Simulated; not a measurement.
Start of a relaxation of rock salt SnTe, (001) cell, strained to PbTe (held in plane at the lattice of PbTe):

```yaml
crystal:
  lattice:
    - [4.64529, 0.00000, 0.00000]
    - [0.00000, 4.64529, 0.00000]
    - [0.00000, 0.00000, 6.31336]
  atoms:
    - { symbol: Sn, position: [0.00000, 0.00000, 0.00000] }
    - { symbol: Te, position: [0.50000, 0.50000, 0.00000] }
    - { symbol: Sn, position: [0.50000, 0.50000, 0.50000] }
    - { symbol: Te, position: [0.00000, 0.00000, 0.50000] }
```

The numbers are results of PBE (plane waves to 420 eV, PAW), not measurements. Scalar-relativistic, without spin–orbit coupling. Its k-point mesh 7×7×5, Fermi–Dirac width 0.01 eV.

Held fixed: cell quantities a, b, angles; free forces relaxed under 0.01 eV/Å.

Question: What does it relax into, and how much energy is released?

Answer: The energy falls by 0.009 eV, and the end has space group I4/mmm, which the start had and the run cannot lower.

```yaml
crystal:
  lattice:
    - [4.64529, 0.00000, 0.00000]
    - [0.00000, 4.64529, 0.00000]
    - [0.00000, 0.00000, 6.39930]
  atoms:
    - { symbol: Sn, position: [0.00000, 0.00000, 0.00000] }
    - { symbol: Te, position: [0.50000, 0.50000, 0.00000] }
    - { symbol: Sn, position: [0.50000, 0.50000, 0.50000] }
    - { symbol: Te, position: [0.00000, 0.00000, 0.50000] }
```
